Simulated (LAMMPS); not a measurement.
Symmetric tilt boundaries about [001] in Al (fcc) at 0 K, each the lowest of many starting structures.

Method: classical force field (static), pair style meam, file AlSiMgCuFe.meam (LAMMPS).

```
rotation (°)      energy   Σ  excess volume  plane
------------  ----------  --  -------------  -----
22.6          0.618 J/m²  13         0.29 Å  (510)
28.1          0.635 J/m²  17         0.33 Å  (410)
36.9          0.583 J/m²   5         0.34 Å  (310)
53.1          0.612 J/m²   5         0.41 Å  (210)
67.4          0.514 J/m²  13         0.28 Å  (320)
73.7          0.464 J/m²  25         0.21 Å  (430)
```
